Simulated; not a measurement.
The reference is AlAs in the zinc blende structure (space group F-43m, No. 216; a = 5.678 Å).

It is then changed as follows: a negative pressure, −1 GPa.

All numbers come from DFT with r2SCAN, PAW potentials and a 500 eV plane-wave cutoff, no spin-orbit coupling.

Base, band edges from the VBM (valence, conduction): X -2.22, 1.82; W -2.85, 4.72; L -0.84, 2.62; Γ 0.00, 2.63; K -1.84, 2.64; U -1.84, 2.64 eV.

Problem. Give the band edges at the high-symmetry points of the new zone, measured from its valence-band maximum.

Solution. 
| point | valence edge (eV) | conduction edge (eV) |
|---|---|---|
| Γ | 0.00 | 2.52 |
| X | -2.19 | 1.83 |
| U | -1.82 | 2.64 |
| K | -1.82 | 2.64 |
| L | -0.84 | 2.57 |
| W | -2.80 | 4.72 |

The gap is 1.83 eV, indirect, Γ → X.

Load acts through the strain it causes; cell and atoms are relaxed under it. Whether these cells are dynamically stable was not tested.
